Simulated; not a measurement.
The reference is layered Ge2Sb2Te5 in the Kooi stacking, with Ge next to the central Te layer (space group P-3m1, No. 164; a = 4.294 Å, c = 17.636 Å).

(Cell as relaxed with PBE.)

Levels (PAW, earlier PAW set): PBE (420 eV, scalar-relativistic without spin-orbit coupling); PBEsol (420 eV, no spin-orbit coupling).

Each level relaxes its own structure. Neither has a dispersion correction, which matters for the van der Waals gap between the layers.

```json
[
 {"base": "volume per atom", "PBE": "31.28 Å³", "PBEsol": "28.96 Å³"},
 {"base": "lattice parameter a", "PBE": "4.294 Å", "PBEsol": "4.224 Å"},
 {"base": "band gap", "PBE": "0.53 eV", "PBEsol": "0.14 eV"}
]
```

Now apply this change: the cell is scaled by 1.0142 in all directions, atoms relaxed at fixed cell.

```csv
quantity,PBE,PBEsol
shift of the gap caused by the change,+0.09 eV,[?]
energy relative to the base (free energy F),+3.9 meV/atom,[?]
smallest direct gap,0.71 eV,[?]
largest internal atomic displacement,0.169 Å,[?]
"pressure (mean of the normal stresses, compression positive)",-8.7 kbar,[?]
```

### Question
Given the PBE results, estimate those of PBEsol.

### Answer

- shift of the gap caused by the change, PBEsol: +0.19 eV
- energy relative to the base (free energy F), PBEsol: +6.1 meV/atom
- smallest direct gap, PBEsol: 0.35 eV
- largest internal atomic displacement, PBEsol: 0.119 Å
- pressure (mean of the normal stresses, compression positive), PBEsol: -14.6 kbar

PBE's shift of the gap caused by the change lies 0.10 eV below PBEsol's; PBE's energy relative to the base lies 2.2 meV/atom below PBEsol's; PBE's smallest direct gap lies 0.367 eV above PBEsol's; PBE's largest internal atomic displacement lies 0.0494 Å above PBEsol's; PBE's pressure lies 5.96 kbar above PBEsol's. Neither level is exact; PBEsol is the comparison here, not a measurement.

Spin-orbit coupling, missing from the scalar runs, can matter with Sb and Te. The cells carry an imposed strain or load. Whether these cells are dynamically stable was not tested. A zero or small gap of Ge2Sb2Te5 can be the functional's error rather than a property of the material.
